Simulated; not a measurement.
# Step by step: formation energy of PdTe (distorted CsCl type, P4/mmm) from the elements

Subject: the formation energy of PdTe (distorted CsCl type, P4/mmm) from the elements. Reaction: Te (P3₁21) + Pd (fcc) → PdTe (distorted CsCl type). Negative: the products are lower in energy. The value is per atom of the solid.

PdTe (distorted CsCl type, P4/mmm), 2 atoms in the cell; this is a structure built by hand that this text hasn't matched to a measured one; metallic (partly filled levels) with PBE. Conventional cell: a = 3.4333 Å, b = 3.4333 Å, c = 3.3275 Å, α = 90.00°, β = 90.00°, γ = 90.00°.

The program with PAW potentials; structures come from PBE+D3(BJ) relaxations, nuclei static, no net charge. The program runs with its default PAW set. Other levels take these structures. The lattices are those relaxed with PBE+D3(BJ), so at other levels the solids can be strained. A dispersion term (D3(BJ), or D4 for r2SCAN) was computed beside these levels and is taken off wherever the name lacks it. The runs are scalar-relativistic, without spin-orbit coupling.

Total energies of the cells in eV, at zero smearing width. They compare only within one column; the weights balance every element.

| cell | atoms | weight | r2SCAN |
|---|---|---|---|
| PdTe (distorted CsCl type) | 2 | +3 | -13980.63405 |
| Te (P3₁21) | 3 | −1 | -20984.36410 |
| Pd (fcc) | 1 | −3 | -6985.73906 |

r2SCAN: 3 × (-13980.63405) − (-20984.36410) − 3 × (-6985.73906) = -0.321 eV; dividing by 6 atoms gives -0.05 eV/atom.

What follows from the r2SCAN value: A formula unit of PdTe has 2 atoms, so it forms with -0.0535 × 2 = -0.107 eV, or -10.3 kJ/mol at 96.485 kJ/mol per eV.
